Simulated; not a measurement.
Element substitutions in YOF

The reference is YOF (space group R-3m, No. 166; a = 3.774 Å, c = 18.818 Å (hexagonal axes)).

Each row replaces one element on all its sites; cell and atoms are relaxed.

Level of theory: PBEsol (PAW; 420 eV plane waves; no spin-orbit coupling).

| change | band gap | shortest interatomic distance | c/a ratio |
|---|---|---|---|
| base | 4.96 eV | 224.8 pm | 4.986 |
| O → Te | 1.83 eV | 223.5 pm | 7.190 |
| O → Cl | zero | 218.9 pm | 3.938 |
| O → S | 3.03 eV | 215.8 pm | 4.477 |

Spin-orbit coupling, missing from the scalar runs, can matter with Te. Whether these cells are dynamically stable was not tested. As relaxed here, YTeF, YClF and YSF are hypothetical phases, not in the database extracts checked. The final runs are not spin-polarised. YTeF and YClF changed shape or symmetry markedly on relaxing and may have left the parent's structure type.
